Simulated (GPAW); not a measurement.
Several settings converged on a (001) slab of MoSi2 (cut from a parent of space group no. 139; 6 atoms in the cell)

```
CELL_PARAMETERS angstrom
      3.19395     0.00000     0.00000
      0.00000     3.19395     0.00000
      0.00000     0.00000    20.48291
ATOMIC_POSITIONS crystal
  Si 0.50000 0.50000 0.65825
  Si 0.00000 0.00000 0.34175
  Mo 0.00000 0.00000 0.59533
  Si 0.00000 0.00000 0.46759
  Si 0.50000 0.50000 0.53241
  Mo 0.50000 0.50000 0.40466
```

Base method: PBE, GPAW PAW datasets PBE (gpaw-data 1.0.1) (plane waves; GPAW).

Base settings: mode = pw; ecut = 550 eV; xc = PBE; kpts = 5 5 1; mesh shift (steps) = 0 0 0; occupations.name = methfessel-paxton; occupations.width = 0.1 eV; occupations.order = 0; nbands = -12; symmetry.symmorphic = false.

The count of work is k-points × plane waves × bands × iterations; it is no time. 

**The vacuum**

The mesh stays at the base's, so the ladder's end is converged at best in this setting alone.

Only quantities that move along the ladder and can be compared are tabulated.

| vacuum between outermost atoms (Å) | free energy less the last step's (meV/atom) | largest difference of a force vector from the last step's (eV/Å) | count of work / last |
|---|---|---|---|
| 3.0 | -68.39 | 0.894 | 0.22 |
| 5.0 | -3.89 | 0.050 | 0.30 |
| 7.0 | -0.61 | 0.006 | 0.37 |
| 14.0 | 0.00 | 0.003 | 0.59 |
| 30.0 | 0.00 | 0.000 | 1.0 |

Smallest vacuum between outermost atoms (Å) that holds the free energy within 2 meV/atom of the last step, with all finer ones: 7.0, at 0.37 of the last step's count of work; the step before is off by 3.9 meV/atom.

Smallest vacuum between outermost atoms (Å) that holds the forces within 0.02 eV/Å of the last step, with all finer ones: 7.0, at 0.37 of the last step's count of work; the step before is off by 0.050 eV/Å.

**The k-point mesh**

Only quantities that move along the ladder and can be compared are tabulated.

| kpts | free energy less the last step's (meV/atom) | largest difference of a force vector from the last step's (eV/Å) | count of work / last |
|---|---|---|---|
| 2 2 1 | 113.08 | 1.908 | 0.043 |
| 4 4 1 | 11.50 | 0.147 | 0.054 |
| 5 5 1 | -1.24 | 0.095 | 0.065 |
| 7 7 1 | 0.85 | 0.074 | 0.10 |
| 26 26 1 | 0.00 | 0.000 | 1.0 |

Coarsest kpts that holds the free energy within 2 meV/atom of the last step, with all finer ones: 5 5 1, at 0.065 of the last step's count of work; the step before is off by 11 meV/atom.

Coarsest kpts that holds the forces within 0.02 eV/Å: not settled: the last two steps still differ by 0.074 eV/Å, over half the tolerance, so the ladder does not show it.

**The plane-wave cutoff**

The mesh stays at the base's, so the ladder's end is converged at best in this setting alone.

Only quantities that move along the ladder and can be compared are tabulated.

```csv
ecut,free energy less the last step's (meV/atom),largest difference of a force vector from the last step's (eV/Å),count of work / last
275 eV,118.96,0.013,0.11
385 eV,13.43,0.005,0.22
550 eV,1.19,0.002,0.35
660 eV,0.37,0.003,0.45
1100 eV,0.00,0.000,1.0
```

Coarsest ecut that holds the free energy within 1 meV/atom of the last step, with all finer ones: 660 eV, at 0.45 of the last step's count of work; the step before is off by 1.2 meV/atom.

Coarsest ecut that holds the forces within 0.01 eV/Å of the last step, with all finer ones: 385 eV, at 0.22 of the last step's count of work; the step before is off by 0.013 eV/Å.

On the base run: the starting cell has typed, rounded lattice constants, without a prior relaxation at this level. The slab is cut from that crystal, and its faces are unrelaxed. Its lattice was rescaled by up to half a per cent. Spin polarisation is off. Without a gap this mesh is coarse (it stands for a supercell whose shortest in-plane vector is 16 Å).
